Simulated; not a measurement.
Zn(O,S) alloys, wurtzite start, 32-atom cells

Cells and atoms relaxed. Order is of the mixed sites (0 random, negative unlike neighbours favoured); cells of high symmetry are ordered arrangements. Sheared cells and those that changed their type are left out. Enthalpies are against end members in the wurtzite type. The wurtzite type need not be the stable form of ZnS, so that mixing against the stable forms can cost more.

Computed with PBE (plane waves to 420 eV, PAW). Scalar-relativistic, without spin–orbit coupling; PBE gaps are too small against experiment.

```json
[
 {"site fractions": "(1) O 0.062, S 0.938", "space group": "P3m1", "order in the first shell": "-0.07", "volume (Å³/atom)": "19.62", "mixing enthalpy (meV a site of the first mixed sublattice)": "43", "PBE gap (eV)": "1.48"},
 {"site fractions": "(2) O 0.125, S 0.875", "space group": "Cm", "order in the first shell": "-0.05", "volume (Å³/atom)": "19.05", "mixing enthalpy (meV a site of the first mixed sublattice)": "82", "PBE gap (eV)": "1.21"},
 {"site fractions": "(3) O 0.375, S 0.625", "space group": "Cm", "order in the first shell": "+0.02", "volume (Å³/atom)": "17.18", "mixing enthalpy (meV a site of the first mixed sublattice)": "178", "PBE gap (eV)": "0.79"},
 {"site fractions": "(4) O 0.500, S 0.500", "space group": "P1", "order in the first shell": "0.00", "volume (Å³/atom)": "15.93", "mixing enthalpy (meV a site of the first mixed sublattice)": "196", "PBE gap (eV)": "0.40"},
 {"site fractions": "(5) O 0.500, S 0.500", "space group": "P3m1", "order in the first shell": "+0.50", "volume (Å³/atom)": "16.05", "mixing enthalpy (meV a site of the first mixed sublattice)": "242", "PBE gap (eV)": "0.01"},
 {"site fractions": "(6) O 0.500, S 0.500", "space group": "Pmc2_1", "order in the first shell": "-0.33", "volume (Å³/atom)": "15.86", "mixing enthalpy (meV a site of the first mixed sublattice)": "130", "PBE gap (eV)": "0.96"},
 {"site fractions": "(7) O 0.500, S 0.500", "space group": "Cm", "order in the first shell": "0.00", "volume (Å³/atom)": "15.97", "mixing enthalpy (meV a site of the first mixed sublattice)": "203", "PBE gap (eV)": "0.54"},
 {"site fractions": "(8) O 0.500, S 0.500", "space group": "P1", "order in the first shell": "-0.25", "volume (Å³/atom)": "15.88", "mixing enthalpy (meV a site of the first mixed sublattice)": "160", "PBE gap (eV)": "0.77"},
 {"site fractions": "(9) O 0.625, S 0.375", "space group": "Cm", "order in the first shell": "+0.02", "volume (Å³/atom)": "14.98", "mixing enthalpy (meV a site of the first mixed sublattice)": "198", "PBE gap (eV)": "0.24"},
 {"site fractions": "(10) O 0.625, S 0.375", "space group": "Pm", "order in the first shell": "+0.29", "volume (Å³/atom)": "15.02", "mixing enthalpy (meV a site of the first mixed sublattice)": "217", "PBE gap (eV)": "0.00"},
 {"site fractions": "(11) O 0.625, S 0.375", "space group": "Cc", "order in the first shell": "-0.24", "volume (Å³/atom)": "14.93", "mixing enthalpy (meV a site of the first mixed sublattice)": "159", "PBE gap (eV)": "0.55"},
 {"site fractions": "(12) O 0.625, S 0.375", "space group": "Cm", "order in the first shell": "-0.07", "volume (Å³/atom)": "14.94", "mixing enthalpy (meV a site of the first mixed sublattice)": "196", "PBE gap (eV)": "0.26"},
 {"site fractions": "(13) O 0.750, S 0.250", "space group": "P1", "order in the first shell": "+0.06", "volume (Å³/atom)": "14.04", "mixing enthalpy (meV a site of the first mixed sublattice)": "162", "PBE gap (eV)": "0.09"},
 {"site fractions": "(14) O 0.875, S 0.125", "space group": "Pm", "order in the first shell": "+0.05", "volume (Å³/atom)": "13.17", "mixing enthalpy (meV a site of the first mixed sublattice)": "101", "PBE gap (eV)": "0.00"}
]
```
